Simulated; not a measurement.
A working input for CaB6 (Pm-3m, 7 atoms in the cell) (DFT, PBE, plane waves, default PAW files):

Input:
```yaml
# CaB6
crystal:
  lattice:
    - [4.14500000, 0.00000000, 0.00000000]
    - [0.00000000, 4.14500000, 0.00000000]
    - [0.00000000, 0.00000000, 4.14500000]
  atoms:
    - { symbol: Ca, position: [0.00000000, 0.00000000, 0.00000000] }
    - { symbol: B, position: [0.21170000, 0.50000000, 0.50000000] }
    - { symbol: B, position: [0.78830000, 0.50000000, 0.50000000] }
    - { symbol: B, position: [0.50000000, 0.50000000, 0.21170000] }
    - { symbol: B, position: [0.50000000, 0.50000000, 0.78830000] }
    - { symbol: B, position: [0.50000000, 0.21170000, 0.50000000] }
    - { symbol: B, position: [0.50000000, 0.78830000, 0.50000000] }
kpoints:
  mp_grid: { grid: [7, 7, 7] }
hamiltonian:
  xc: pbe
  pseudopotentials: { kind: paw }
scf:
  occupations: { method: cold, width: 0.136 }
output:
  forces: true
  eigenvalues: true
  stress: true
```

The run converged in 7 iterations: free energy E − TS (on the zero of these files) -2754.8885 eV; top of the valence band (on the code's own zero) 7.94 eV; gap on the k-point mesh 0.61 eV; pressure 4.59 GPa; largest force (vector length) 2.633 eV/Å. Each of these slips is then made, one at a time:

(1)
```diff
-    - [4.14500000, 0.00000000, 0.00000000]
-    - [0.00000000, 4.14500000, 0.00000000]
-    - [0.00000000, 0.00000000, 4.14500000]
+    - [2.19344000, 0.00000000, 0.00000000]
+    - [0.00000000, 2.19344000, 0.00000000]
+    - [0.00000000, 0.00000000, 2.19344000]
```

(2)
```diff
+  max_iter: 40
+  convergence: { dr2_threshold: 1.0e-22 eV }
```

Task: How does each altered input end?

Result: 
(1) Cell lengths in the wrong unit (bohr against Å). The run converged in 10 iterations without an error; against the sound input the free energy rises by 47.2 eV/atom, the pressure goes from 4.59 to 7492 GPa, the largest force goes from 2.633 to 117.1 eV/Å and no clean gap remains on the mesh (levels overlap or are partly filled), against 0.61 eV before. With atoms this close the PAW spheres overlap strongly, so the figures for this squeezed cell show only the rough size of the change.

(2) A threshold far tighter than needed, beside a limit on iterations. The run converged in 25 iterations, and against the sound input the free energy stays essentially unchanged (within 1 meV/atom), the pressure stays at 4.59 GPa, the largest force stays at 2.633 eV/Å and the gap on the mesh stays at 0.614 eV. It cost iterations: the sound input took 7.

The starting cell was generated: these elements placed on a structure prototype, without a prior relaxation; it need not be a known phase or ordering of this composition. The 7×7×7 mesh misses the zone-boundary point X, where CaB6 has its band edges, so the 0.61 eV on the mesh overstates the gap, which may even be closed. In the base run, forces exceed 1 eV/Å: the boron positions are unrelaxed, so the pressure of about 5 GPa doesn't by itself show that the cell is away from its equilibrium volume. The program's pressure includes its estimate of the finite-basis (Pulay) stress.

Left out of this page: 4 runs of the series outside the window shown, repeating another row's setting, or not comparable.
